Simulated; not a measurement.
Data:

```
CELL_PARAMETERS angstrom
      4.14377     0.00000     0.00000
      0.00000     4.14377     0.00000
      2.07188    -2.07188     2.84607
ATOMIC_POSITIONS crystal
  Ge 0.50000 0.50000 0.00000
  Ge 0.25000 0.25000 0.50000
```

No spin polarisation.

Level of theory: PBE (PAW; 420 eV plane waves; without spin-orbit coupling), earlier PAW set. Settings: 14×14×14 k-points, 0.05 eV Fermi–Dirac smearing.

Task: Estimate the band gap.

Result: Zero.

Task: What pressure (mean of the normal stresses, compression positive) does the calculation give?

Result: -1.2 GPa.

Task: Predict the space group.

Result: I4_1/amd (No. 141).

The cells carry an imposed strain or load. Stability against distortions was not tested. The cell was made from Ge in the diamond structure (space group Fd-3m, No. 227) by this change: biaxial strain +1.70 %, plane normal [001], relaxed out of plane. A zero or small gap of Ge can be the functional's error rather than a property of the material.
